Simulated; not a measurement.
Element substitutions in WS2

Take WS2 in the 2H-MoS2 type structure (space group P6_3/mmc, No. 194; layered, stacked along the Cartesian z axis) as the base.

```
CELL_PARAMETERS angstrom
      3.11481     0.00000     0.00000
     -1.55740     2.69750     0.00000
      0.00000     0.00000    11.77307
ATOMIC_POSITIONS crystal
  W  0.33333 0.66667 0.25000
  W  0.66667 0.33333 0.75000
  S  0.33333 0.66667 0.61646
  S  0.66667 0.33333 0.11646
  S  0.66667 0.33333 0.38354
  S  0.33333 0.66667 0.88354
```

Each row replaces one element on all its sites; cell and atoms are relaxed.

Calculations: unnamed code, PBEsol-D3(BJ), PAW, cutoff 420 eV, scalar-relativistic without spin-orbit coupling.

```csv
case,band gap,lattice parameter a
base,0.65 eV,3.115 Å
S → Se,0.67 eV,3.231 Å
S → Pb,zero,3.085 Å
W → Re,zero,3.023 Å
```

With W present, leaving out spin-orbit coupling can change the band edges. Whether these cells are dynamically stable was not tested. As relaxed here, Pb2W and ReS2 are hypothetical phases, not in the database extracts checked. All final runs are without spin polarisation. Pb2W changed shape or symmetry markedly on relaxing and may have left the parent's structure type. Pb2W and ReS2 have a high density of states at the Fermi level and may be magnetic at this level.
